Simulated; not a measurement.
**SiO2: response to strain**

Start from SiO$_{2}$ in the rutile structure (space group P4_2/mnm, No. 136; a = 4.1945 Å, c = 2.6785 Å).

Strains are applied to the cell and any free atomic positions relax.

Computed with DFT with PBEsol, PAW potentials and a 420 eV plane-wave cutoff, no SOC.

Notes on the quantities. pressure: mean of the normal stresses, compression positive.

```tsv
isotropic strain (%)	pressure (GPa)
0	0.0
0.6	-5.1
1.2	?
1.8	-14.2
2.4	-18.1
3	-21.7
```

**Question.** Fit P = P₀ − Bδ + Cδ² with δ = (1 + ε)³ − 1 to the rows shown and predict the withheld row.

**Answer.** Least squares on the printed values gives P₀ = 0.0 GPa, B = 293 GPa (at held cell shape), C = 636 GPa (largest residual 0.0 GPa); this predicts -9.8 GPa, and the run gives -9.9 GPa, in agreement.

No phonon test of stability was made.
